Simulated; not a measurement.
Step 1 of the relaxation of Cd on the Ga site in zinc-blende GaP, charge −1: positions (Å) and forces (eV/Å). Computed with PBE, PAW (plane waves to 420 eV). 2×2×2 shifted k-points, no spin polarisation. The relaxation began from host sites, with small random moves. Other starts of this defect can end lower.

```
64
Lattice="11.0145 0.0000 0.0000 0.0000 0.0000 -11.0145 0.0000 11.0145 0.0000" Properties=species:S:1:pos:R:3:forces:R:3 pbc="T T T"
Cd    -0.0328     0.0476    -0.0160    0.9372   -0.2488   -0.1868
Ga    -0.0366     2.7875    -2.7203   -0.1092   -0.5482   -0.0952
Ga     2.7194     2.7119    -0.0262    0.2995    0.4403    0.3830
Ga     2.6967    -0.0147    -2.7656    0.2761   -0.2240    0.1489
P      1.3713     4.1249    -1.3725    0.0104    0.1207   -0.0215
P      1.3683     1.3790    -4.1324   -0.1728    0.2839    0.0486
P      4.1250     1.3835    -1.3741   -0.0975   -0.2908   -0.2031
P      4.1239     4.1333    -4.1359    0.1405   -0.0727    0.1657
Ga    -0.0089     5.5063    -0.0007    0.1121    0.0266   -0.0244
Ga    -0.0178     8.2399    -2.7003    0.3713    0.1434   -0.6365
Ga     2.7859     8.2874     0.0431   -0.4753   -0.2552   -0.7492
Ga     2.7524     5.4994    -2.7494   -0.0316    0.1186   -0.0103
P      1.3673     9.5887    -1.4101    0.8393   -0.2524   -0.0171
P      1.3834     6.8787    -4.1275   -0.1958    0.0136    0.0322
P      4.1363     6.8866    -1.3831   -0.0314   -0.0421    0.1863
P      4.1323     9.6444    -4.1362    0.0184    0.0188    0.0340
Ga     0.0036    -0.0059    -5.5130   -0.0121   -0.0684    0.0606
Ga     0.0271     2.7094    -8.2910   -0.1462    0.4781    0.4734
Ga     2.7595     2.7591    -5.5031   -0.1560   -0.0617   -0.0322
Ga     2.7740     0.0513    -8.2374   -0.4438   -0.1593   -0.3990
P      1.3858     4.1301    -6.8838   -0.2556   -0.0361    0.0056
P      1.3670     1.4357    -9.6438    1.0715   -0.1490    0.6610
P      4.1272     1.3844    -6.8806    0.3504    0.1033    0.1964
P      4.1306     4.1258    -9.6300   -0.0704   -0.0628   -0.3068
Ga    -0.0041     5.5066    -5.4993    0.2029    0.0394   -0.0992
Ga    -0.0428     8.2788    -8.2989    0.2098   -0.0989    0.2287
Ga     2.7617     8.2585    -5.5105   -0.1131    0.0850    0.0596
Ga     2.7498     5.5014    -8.2665    0.0016   -0.0214    0.0427
P      1.3719     9.6339    -6.8906    0.0863    0.0142   -0.1394
P      1.3777     6.8767    -9.6427   -0.0313    0.1189    0.0666
P      4.1218     6.8830    -6.8862    0.1311   -0.0068   -0.0712
P      4.1316     9.6314    -9.6440    0.1442    0.4787    0.3759
Ga     5.5127     0.0009    -0.0071   -0.0508   -0.0311   -0.0112
Ga     5.5100     2.7466    -2.7488   -0.0142    0.0689   -0.0923
Ga     8.2460     2.8074     0.0221    0.1564   -0.5619   -0.5002
Ga     8.3036     0.0321    -2.7262   -0.6354   -0.3736   -0.4514
P      6.8826     4.1393    -1.3771   -0.1568    0.0692    0.0503
P      6.8812     1.3783    -4.1388    0.0883   -0.0556    0.1225
P      9.5931     1.3382    -1.3879   -0.6370    2.0155   -0.5433
P      9.6416     4.1385    -4.1298   -0.1285    0.0851   -0.0293
Ga     5.5003     5.5101     0.0050   -0.0285    0.0110   -0.0290
Ga     5.5160     8.2602    -2.7557   -0.1189    0.0903    0.0075
Ga     8.3113     8.2389     0.0241   -0.2703    0.4057    0.0941
Ga     8.2526     5.5082    -2.7503    0.0902   -0.0469   -0.0341
P      6.8786     9.6324    -1.3720    0.3531   -0.0264   -0.0032
P      6.8889     6.8797    -4.1242   -0.0456    0.0313   -0.0684
P      9.6386     6.8876    -1.3850   -0.1749   -0.3889    0.1707
P      9.6398     9.6335    -4.1228    0.0205   -0.0446    0.0798
Ga     5.5107     0.0047    -5.5004   -0.0267   -0.0917   -0.1049
Ga     5.5149     2.7584    -8.2610   -0.1590   -0.0271    0.0237
Ga     8.2678     2.7550    -5.5016   -0.0542    0.0271   -0.0484
Ga     8.2412     0.0305    -8.3087    0.4108   -0.6612    0.2881
P      6.8812     4.1332    -6.8922    0.0627   -0.0341    0.1789
P      6.8820     1.3852    -9.6351   -0.1829    0.1927   -0.2144
P      9.6344     1.3700    -6.8792   -0.0054    0.0495   -0.1936
P      9.6438     4.1242    -9.6401    0.0581    0.1073    0.2113
Ga     5.5046     5.5093    -5.4989   -0.0039    0.0264   -0.1099
Ga     5.5111     8.2668    -8.2665    0.0213   -0.0363    0.1279
Ga     8.2643     8.2553    -5.5012    0.0389    0.0797   -0.0269
Ga     8.2562     5.4998    -8.2626    0.0649    0.1683    0.0056
P      6.8897     9.6330    -6.8788   -0.0299    0.2001   -0.1207
P      6.8839     6.8913    -9.6431    0.0471   -0.1501    0.0154
P      9.6431     6.8879    -6.8780   -0.0458   -0.1165   -0.0819
P      9.6867     9.6533    -9.6687   -1.5038   -0.8670    1.1103
```

The cell's energy here lies 0.68 eV above the relaxed end, reached after 5 steps.
